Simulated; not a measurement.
# ZrGeSe: element substitutions

Base system: ZrGeSe (space group P4/nmm, No. 129; a = 3.683 Å, c = 8.258 Å).

Each row replaces one element on all its sites; cell and atoms are relaxed.

Level of theory: Kohn–Sham DFT with the PBEsol functional, run with PAW and 420 eV plane waves, no spin-orbit coupling.

```json
[
 {"change": "base", "shortest interatomic distance": "2.604 Å", "density": "7.20 g/cm³"},
 {"change": "Zr → Mo", "shortest interatomic distance": "2.418 Å", "density": "7.69 g/cm³"},
 {"change": "Se → Br", "shortest interatomic distance": "2.555 Å", "density": "6.33 g/cm³"},
 {"change": "Ge → Pb", "shortest interatomic distance": "(withheld)", "density": "(withheld)"}
]
```

Q: What belongs in the blanks?

A: 
- Ge → Pb, shortest interatomic distance: 2.770 Å
- Ge → Pb, density: 9.19 g/cm³

No phonon test of stability was made. As relaxed here, MoGeSe, ZrGeBr and ZrPbSe are hypothetical phases, not in the database extracts checked. All final runs are without spin polarisation. MoGeSe and ZrGeBr grew markedly longer along c and shorter along a on relaxing; they keep the space group P4/nmm but may have left the parent's structure type. ZrGeBr has a high density of states at the Fermi level and may be magnetic at this level.
